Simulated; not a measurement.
# Band gap of PbZrO₃ (Amm2, No. 38, 5 atoms in the cell; start mp-20337; a measured phase of this formula has another space group) at several levels of theory

No measured value is used here.

```csv
level (code),value (eV),cell (Å³/atom)
LDA,2.59,14.10
PBEsol,2.60,14.46
r²SCAN,3.12,14.68
r²SCAN+rVV10,3.07,14.52
dielectric-dependent PBEsol hybrid,3.67,14.46
HSE06,3.68,14.46
PBE0,4.37,14.59
r²SCAN0,4.69,14.44
```

Computed values are for a static lattice. Spin–orbit coupling is included only where a level's name says +SOC; with heavier elements it mostly lowers gaps and can invert bands.  The dielectric-dependent PBEsol hybrid took an exact-exchange fraction of 0.164 (1/ε∞ as computed). PBE0, r²SCAN0: the relaxation could not lower the start's symmetry, so the cell can be a saddle point above a distorted one. Values are at the level's own relaxed cell; dielectric-dependent PBEsol hybrid at the PBEsol cell; HSE06 at the PBEsol cell. Cutoffs and k meshes differ between the levels. The program's density-functional and Hartree–Fock values are scalar-relativistic unless marked +SOC, with PAW data made under PBE.

A start named mp-… is a Materials Project structure, which need not be a measured phase.

The program is a quantum-chemistry and plane-wave code.
